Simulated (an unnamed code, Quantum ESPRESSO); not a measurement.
An unnamed-code input for a self-consistent single point of Cs3LiCl4 (P4/mmm, 8 atoms in the cell) (DFT, PBEsol, plane waves, PAW files made with PBE):

Unnamed-code input:
```yaml
crystal:
  lattice:
    - [7.991898, 0.000000, 0.000000]
    - [0.000000, 7.991898, 0.000000]
    - [0.000000, 0.000000, 3.966765]
  atoms:
    - { symbol: Cs, position: [0.500000, 0.000000, 0.000000] }
    - { symbol: Cs, position: [0.000000, 0.500000, 0.000000] }
    - { symbol: Cs, position: [0.500000, 0.500000, 0.000000] }
    - { symbol: Li, position: [0.000000, 0.000000, 0.000000] }
    - { symbol: Cl, position: [0.232590, 0.232590, 0.500000] }
    - { symbol: Cl, position: [0.767410, 0.767410, 0.500000] }
    - { symbol: Cl, position: [0.767410, 0.232590, 0.500000] }
    - { symbol: Cl, position: [0.232590, 0.767410, 0.500000] }
kpoints:
  mp_grid: { grid: [3, 3, 6] }
hamiltonian:
  xc: pbesol
  pseudopotentials: { paw: { folder: ./paw }, kind: paw }
scf:
  occupations: { method: fermi_dirac, width: 0.02 }
output:
  forces: true
  eigenvalues: true
  stress: true
```

Translate this input to Quantum ESPRESSO.

One input that does it (others would too):

```fortran
&CONTROL
   calculation = 'scf'
   prefix = 'cs3licl4'
   outdir = './tmp/'
   pseudo_dir = './'
   tprnfor = .true.
   tstress = .true.
/
&SYSTEM
   ibrav = 0
   nat = 8
   ntyp = 3
   ecutwfc = 40
   ecutrho = 200
   occupations = 'smearing'
   smearing = 'fd'
   degauss = 0.00147
/
&ELECTRONS
   conv_thr = 1.0e-11
   mixing_beta = 0.3
/
ATOMIC_SPECIES
Cs   132.9055  cs_pbesol_v1.uspp.F.UPF
Li     6.9400  li_pbesol_v1.4.uspp.F.UPF
Cl    35.4500  cl_pbesol_v1.4.uspp.F.UPF
CELL_PARAMETERS {angstrom}
   7.9918980000     0.0000000000     0.0000000000
   0.0000000000     7.9918980000     0.0000000000
   0.0000000000     0.0000000000     3.9667650000
ATOMIC_POSITIONS {crystal}
Cs    0.5000000000    0.0000000000    0.0000000000
Cs    0.0000000000    0.5000000000    0.0000000000
Cs    0.5000000000    0.5000000000    0.0000000000
Li    0.0000000000    0.0000000000    0.0000000000
Cl    0.2325900000    0.2325900000    0.5000000000
Cl    0.7674100000    0.7674100000    0.5000000000
Cl    0.7674100000    0.2325900000    0.5000000000
Cl    0.2325900000    0.7674100000    0.5000000000
K_POINTS {automatic}
3 3 6  0 0 0
```

Basis settings and potentials, where a program has them, do not carry over. This input uses DFT, PBEsol, plane waves, GBRV 1.5 ultrasoft (PBESOL) pseudopotentials. Both were run: pressure -0.89 GPa in the unnamed code and -0.95 in Quantum ESPRESSO; largest force 0.004 eV/Å in the unnamed code and 0.001 in Quantum ESPRESSO; gap on the mesh 4.346 eV in the unnamed code and 4.349 in Quantum ESPRESSO. The unnamed code's pressure is the one without its finite-basis correction.

On Quantum ESPRESSO: the starting cell comes from a database of computed structures (which also holds hypothetical and non-ambient phases and stackings), without a prior relaxation at this level. Its lattice was rescaled by a random factor within 2.5 % of one.

On the unnamed code: the starting cell comes from a database of computed structures (which also holds hypothetical and non-ambient phases and stackings), without a prior relaxation at this level. Its lattice was rescaled by a random factor within 2.5 % of one.
